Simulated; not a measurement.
(CdS)7/(CdSe)7 wurtzite (11-20) superlattice on CdS, space group Pmc2_1.

```
CELL_PARAMETERS angstrom
      7.26807     0.00000     0.00000
      0.00000     6.82890     0.00000
      0.00000     0.00000    30.80565
ATOMIC_POSITIONS crystal
  Cd 0.99352 0.00462 0.00308
  S  0.00445 0.37922 0.00221
  Cd 0.67315 0.50462 0.00308
  S  0.66221 0.87922 0.00221
  Cd 0.49713 0.00423 0.07031
  S  0.50232 0.38037 0.07047
  Cd 0.16954 0.50423 0.07031
  S  0.16435 0.88037 0.07047
  Cd 0.99870 0.00409 0.13866
  S  0.00134 0.38069 0.13838
  Cd 0.66797 0.50409 0.13866
  S  0.66533 0.88069 0.13838
  Cd 0.49938 0.00367 0.20664
  S  0.50075 0.38036 0.20664
  Cd 0.16728 0.50367 0.20664
  S  0.16592 0.88036 0.20664
  Cd 0.99870 0.00409 0.27462
  S  0.00134 0.38069 0.27490
  Cd 0.66797 0.50409 0.27462
  S  0.66533 0.88069 0.27490
  Cd 0.49713 0.00423 0.34297
  S  0.50232 0.38037 0.34281
  Cd 0.16954 0.50423 0.34297
  S  0.16435 0.88037 0.34281
  Cd 0.99352 0.00462 0.41020
  S  0.00445 0.37922 0.41107
  Cd 0.67315 0.50462 0.41020
  S  0.66221 0.87922 0.41107
  Cd 0.50324 0.98879 0.48125
  Se 0.51309 0.37767 0.48273
  Cd 0.16343 0.48879 0.48125
  Se 0.15358 0.87767 0.48273
  Cd 0.99744 0.99031 0.55713
  Se 0.01730 0.37764 0.55694
  Cd 0.66923 0.49031 0.55713
  Se 0.64937 0.87764 0.55694
  Cd 0.49530 0.99054 0.63164
  Se 0.51895 0.37737 0.63202
  Cd 0.17137 0.49054 0.63164
  Se 0.14771 0.87737 0.63202
  Cd 0.99423 0.99112 0.70664
  Se 0.01988 0.37777 0.70664
  Cd 0.67243 0.49112 0.70664
  Se 0.64679 0.87777 0.70664
  Cd 0.49530 0.99054 0.78164
  Se 0.51895 0.37737 0.78126
  Cd 0.17137 0.49054 0.78164
  Se 0.14771 0.87737 0.78126
  Cd 0.99744 0.99031 0.85614
  Se 0.01730 0.37764 0.85634
  Cd 0.66923 0.49031 0.85614
  Se 0.64937 0.87764 0.85634
  Cd 0.50324 0.98879 0.93202
  Se 0.51309 0.37767 0.93055
  Cd 0.16343 0.48879 0.93202
  Se 0.15358 0.87767 0.93055
```

The numbers are results of PBE (plane waves to 420 eV, PAW), not measurements. No spin–orbit coupling; PBE gaps are too small against experiment. Its k-point mesh 4×4×1, Fermi–Dirac width 0.01 eV.

### Question
List the levels next to the gap at Γ of this cell's own (folded) zone, from the top of the valence band (the table ends after a fixed count of bands, which can cut a degenerate set).

### Answer
```json
[
 {"band": "v4", "E − E_v (eV)": "-0.217"},
 {"band": "v3", "E − E_v (eV)": "-0.188"},
 {"band": "v2", "E − E_v (eV)": "-0.014"},
 {"band": "v1", "E − E_v (eV)": "-0.001"},
 {"band": "c1", "E − E_v (eV)": "0.674"},
 {"band": "c2", "E − E_v (eV)": "1.535"},
 {"band": "c3", "E − E_v (eV)": "1.546"},
 {"band": "c4", "E − E_v (eV)": "2.000"}
]
```
